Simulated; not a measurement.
WCl6 (R-3, No. 148) was calculated with PBE-D3(BJ) (PAW).

Run with plane-wave cutoff 500 eV, scalar-relativistic PAW data made under PBE.

Computed at the level's own relaxed cell.

Q: Predict the equilibrium volume per atom, equilibrium lattice constant a and lattice parameter c.

A: 
* **equilibrium volume per atom**: 25.94 Å³/atom
* **equilibrium lattice constant a**: 6.125 Å
* **lattice parameter c**: 16.770 Å

Spin–orbit coupling is not included.

Static lattice: no zero-point or thermal effects.

The result took very roughly 60 core-seconds.

The program is an electronic-structure code.
